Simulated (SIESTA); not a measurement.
Input and output of a self-consistent single point for GaNi3 (Pm-3m, 4 atoms in the cell) (SIESTA)

Method of the run: LDA PW92, numerical atomic orbitals DZP, PseudoDojo LDA standard norm-conserving potentials (rewritten from UPF to PSML) (SIESTA 5.4.2).

The input file:

```
# files in the folder: Ga.psml Ni.psml (PseudoDojo LDA standard)
SystemName  GaNi3
SystemLabel GaNi3

NumberOfAtoms                4
NumberOfSpecies              2
%block ChemicalSpeciesLabel
  1 31 Ga
  2 28 Ni
%endblock ChemicalSpeciesLabel
LatticeConstant              1.0 Ang
%block LatticeVectors
     3.483846000    0.000000000    0.000000000
     0.000000000    3.483846000    0.000000000
     0.000000000    0.000000000    3.483846000
%endblock LatticeVectors
AtomicCoordinatesFormat      Bohr
%block AtomicCoordinatesAndAtomicSpecies
     0.000000000    0.000000000    0.000000000  1
     3.291757400    0.000000000    3.291757400  2
     0.000000000    3.291757400    3.291757400  2
     3.291757400    3.291757400    0.000000000  2
%endblock AtomicCoordinatesAndAtomicSpecies

XC.functional                LDA
XC.authors                   PW92
PAO.BasisSize                DZP
PAO.EnergyShift              0.01 Ry
MeshCutoff                   400 Ry
%block kgrid.MonkhorstPack
    8   0   0  0.0
    0   8   0  0.0
    0   0   8  0.0
%endblock kgrid.MonkhorstPack
OccupationFunction           FD
ElectronicTemperature        1160.45 K
Spin                         polarized
%block DM.InitSpin
  1 +0.00
  2 +2.00
  3 +2.00
  4 +2.00
%endblock DM.InitSpin

MaxSCFIterations             150
SCF.Mixer.Method             Broyden
SCF.Mixer.Weight             0.1
SCF.Mixer.History            8
SCF.DM.Tolerance             1.0E-04
Diag.ParallelOverK           true
WriteForces                  true
Charge.Mulliken              end
```

The program printed (abridged):

```
reinit: Reading from file input.fdf

reinit: System Name: GaNi3
reinit: System Label: GaNi3

NOTE on units for spin output:
{S} is the spin magnetic moment, in units of the Bohr magneton,
assuming a g-factor for the electron spin of exactly 2.
The spin magnetic moment is then numerically equal to the charge inbalance,
in units of electrons, between the spin-up and -down channels.

coor:   Atomic-coordinates input format  =     Cartesian coordinates
coor:                                            (in Bohr units)

siesta: Atomic coordinates (Bohr) and species
siesta:      0.00000   0.00000   0.00000  1        1
siesta:      3.29176   0.00000   3.29176  2        2
siesta:      0.00000   3.29176   3.29176  2        3
siesta:      3.29176   3.29176   0.00000  2        4

siesta: System type = bulk

initatomlists: Number of atoms, orbitals, and projectors:      4    75    72

siesta: ******************** Simulation parameters ****************************
redata: Spin configuration                          = collinear
redata: Time-Reversal Symmetry                      = T
redata: Number of Atomic Species                    =        2
redata: Mesh Cutoff                                 =   400.0000 Ry
redata: Net charge of the system                    =     0.0000 |e|
redata: Min. number of SCF Iter                     =        0
redata: Max. number of SCF Iter                     =      150
redata: SCF convergence failure will abort job
redata: SCF mix quantity                            = Hamiltonian
redata: Mix DM or H after convergence               =   F
redata: Recompute H after scf cycle                 =   F
redata: Mix DM in first SCF step                    =   T
redata: No kicks to SCF
redata: DM Mixing Weight for Kicks                  =     0.5000
redata: Require Harris convergence for SCF          =   F
redata: Harris energy tolerance for SCF             =     0.000100 eV
   [... lines left out ...]
diag: Used triangular part                          = Lower
diag: Absolute tolerance                            =  0.100E-15
diag: Orthogonalization factor                      =  0.100E-05
diag: Memory factor                                 =  1.0000

superc: Internal auxiliary supercell:     5 x     5 x     5  =     125
superc: Number of atoms, orbitals, and projectors:    500   9375   9000

                        Single-point calculation

superc: Internal auxiliary supercell:     5 x     5 x     5  =     125
superc: Number of atoms, orbitals, and projectors:    500   9375   9000

outcell: Unit cell vectors (Ang):
        3.483846    0.000000    0.000000
        0.000000    3.483846    0.000000
        0.000000    0.000000    3.483846

outcell: Cell vector modules (Ang)   :    3.483846    3.483846    3.483846
outcell: Cell angles (23,13,12) (deg):     90.0000     90.0000     90.0000
outcell: Cell volume (Ang**3)        :     42.2841
new_DM -- step:     1
Initializing Density Matrix...

Attempting to read DM from file... Failed...
DM filled with atomic data (user-defined):

InitMesh: MESH = 48 x 48 x 48 = 110592
InitMesh: Mesh cutoff (required, used) =   400.000   524.646 Ry

stepf: Fermi-Dirac step function
        iscf     Eharris(eV)        E_KS(eV)     FreeEng(eV)     dDmax    Ef(eV) dHmax(eV)
   scf:    1   -15700.258062   -15745.014339   -15745.174408  1.769648 -1.560083 16.709044
     spin moment: {S} , |S| = {        0.0        0.0    2.64804 }     2.64804
   scf:    2   -15764.407227   -15755.762526   -15755.906857  0.323488 -2.572270 10.198961
     spin moment: {S} , |S| = {        0.0        0.0    2.21883 }     2.21883
   scf:    3   -15763.075371   -15761.682145   -15761.799294  0.373667 -4.021695  3.549736
     spin moment: {S} , |S| = {        0.0        0.0    1.59743 }     1.59743
   scf:    4   -15761.661077   -15761.811043   -15761.921552  0.083848 -3.890052  2.209279
     spin moment: {S} , |S| = {        0.0        0.0    1.32275 }     1.32275
   scf:    5   -15762.098043   -15762.083037   -15762.189845  0.090169 -4.273498  0.652007
     spin moment: {S} , |S| = {        0.0        0.0    1.11883 }     1.11883
   scf:    6   -15762.137302   -15762.127901   -15762.240352  0.051679 -4.249411  0.638034
   [... lines left out ...]
   scf:   19   -15762.142238   -15762.142238   -15762.289753  0.000184 -4.394115  0.001646
     spin moment: {S} , |S| = {        0.0        0.0    0.01287 }     0.01287
   scf:   20   -15762.142239   -15762.142238   -15762.289753  0.000103 -4.394074  0.000763
     spin moment: {S} , |S| = {        0.0        0.0    0.01296 }     0.01296
   scf:   21   -15762.142234   -15762.142236   -15762.289754  0.000117 -4.394048  0.000770
     spin moment: {S} , |S| = {        0.0        0.0    0.01113 }     0.01113
   scf:   22   -15762.142231   -15762.142233   -15762.289755  0.000121 -4.394050  0.000609
     spin moment: {S} , |S| = {        0.0        0.0    0.00889 }     0.00889
   scf:   23   -15762.142230   -15762.142231   -15762.289755  0.000109 -4.394053  0.000484
     spin moment: {S} , |S| = {        0.0        0.0    0.00676 }     0.00676
   scf:   24   -15762.142230   -15762.142231   -15762.289755  0.000034 -4.394056  0.000425
     spin moment: {S} , |S| = {        0.0        0.0    0.00614 }     0.00614
SCF Convergence by DM+H criterion
max |DM_out - DM_in|         :     0.0000337354
max |H_out - H_in|      (eV) :     0.0004247470
SCF cycle converged after 24 iterations

Using DM_out to compute the final energy and forces

siesta: E_KS(eV) =           -15762.1422

siesta: E_KS - E_eggbox =    -15762.1422

siesta: Atomic forces (eV/Ang):
     1    0.000000    0.000000    0.000000
     2    0.000000    0.000000    0.000000
     3    0.000000    0.000000    0.000000
     4    0.000000    0.000000    0.000000
   Tot    0.000000    0.000000    0.000000
   Max    0.000000
   Res    0.000000    sqrt( Sum f_i^2 / 3N )
   Max    0.000000    constrained

Stress tensor Voigt[x,y,z,yz,xz,xy] (kbar):      -17.75      -17.75      -17.75        0.00        0.00        0.00
(Free)E + p*V (eV/cell)   -15761.8213
Target enthalpy (eV/cell)   -15762.2898

siesta: Program's energy decomposition (eV):
siesta: Ebs     =     -2273.621443
siesta: Eions   =     19585.681151
siesta: Ena     =      1089.234488
siesta: Ekin    =      8163.339037
siesta: Enl     =     -3226.535644
siesta: Eso     =         0.000000
siesta: Edftu   =         0.000000
siesta: DEna    =        89.537769
siesta: DUscf   =         2.190521
siesta: DUext   =         0.000000
siesta: Ex      =     -2124.957566
siesta: Ec      =      -169.269684
siesta: Exc     =     -2294.227251
siesta: Eharris =    -15762.142230
siesta: Etot    =    -15762.142231
siesta: FreeEng =    -15762.289755

siesta: Stress tensor (static) (eV/Ang**3):
siesta:    -0.011079    0.000000    0.000000
siesta:     0.000000   -0.011079    0.000000
siesta:     0.000000    0.000000   -0.011079

siesta: Cell volume =         42.284076 Ang**3

siesta: Pressure (static):
siesta:                Solid            Molecule  Units
siesta:           0.00012066          0.00012066  Ry/Bohr**3
siesta:           0.01107891          0.01107891  eV/Ang**3
siesta:          17.75037554         17.75037458  kBar

mulliken: Atomic and Orbital Populations:

   [... lines left out ...]
mulliken: Spin DOWN

Species: Ga
Atom  Qatom  Qorb
               4s      4s      4py     4pz     4px     4py     4pz     4px
               3dxy    3dyz    3dz2    3dxz    3dx2-y2 4dxy    4dyz    4dz2
               4dxz    4dx2-y2
   1  7.105  -0.014   0.313   0.316   0.316   0.316   0.112   0.112   0.112
              0.995   0.995   1.004   0.995   1.004   0.134   0.134   0.062

              0.134   0.062

Species: Ni
Atom  Qatom  Qorb
               3s      4s      4s      3py     3pz     3px     4py     4pz
               4px     3dxy    3dyz    3dz2    3dxz    3dx2-y2 3dxy    3dyz
               3dz2    3dxz    3dx2-y2
   2  8.797   0.935   0.196  -0.069   1.006   1.007   1.007   0.133   0.173
              0.173   0.873   0.873   0.941   0.909   0.946  -0.062  -0.062

             -0.071  -0.051  -0.059
   3  8.797   0.935   0.196  -0.069   1.007   1.007   1.006   0.173   0.173
              0.133   0.873   0.909   0.941   0.873   0.946  -0.062  -0.051

             -0.071  -0.062  -0.059
   4  8.797   0.935   0.196  -0.069   1.007   1.006   1.007   0.173   0.133
              0.173   0.909   0.873   0.949   0.873   0.938  -0.051  -0.062

             -0.053  -0.062  -0.077

mulliken: Qtot =       33.497

Mulliken Atomic Populations:
Atom #   charge [q] valence [e]      Sz [e]  Species
     1    -1.209354   14.209354   -0.000379  Ga
     2     0.403118   17.596882    0.002172  Ni
     3     0.403118   17.596882    0.002172  Ni
     4     0.403118   17.596882    0.002172  Ni
 Total    -0.000000                0.006138
```

The run converged in 24 iterations.

The starting cell comes from a database of computed structures (which also holds hypothetical and non-ambient phases and stackings), without a prior relaxation at this level. Its lattice was rescaled by a random factor within 2.5 % of one. The starting moments vanished: the run ended non-magnetic, which need not be the lowest state. Values carry the incompleteness of an atom-centred basis.

Cost on one core of a shared machine: roughly 8 min.
